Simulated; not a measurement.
# A computed series for MoN: element substitutions

Start from MoN (space group P-6m2, No. 187; a = 2.8449 Å, c = 2.8244 Å; a cell from a computed database, its experimental status unchecked).

Each row replaces one element on all its sites; cell and atoms are relaxed.

Method: DFT with PBEsol, PAW potentials and a 420 eV plane-wave cutoff, spin-orbit coupling left out.

```csv
change,density,shortest interatomic distance
base,9.22 g/cm³,2.166 Å
Mo → Cr,7.03 g/cm³,1.997 Å
N → Bi,12.37 g/cm³,2.818 Å
N → Sb,9.39 g/cm³,2.710 Å
```

No phonon test of stability was made. As relaxed here, BiMo and MoSb are hypothetical phases, not in the database extracts checked. For CrN in this form, whether it has been made was not checked. Seeded moments were not kept for Mo → Cr. The final runs are not spin-polarised. An odd electron count without spin: CrN, MoN, BiMo and MoSb. BiMo has a high density of states at the Fermi level and may be magnetic at this level.
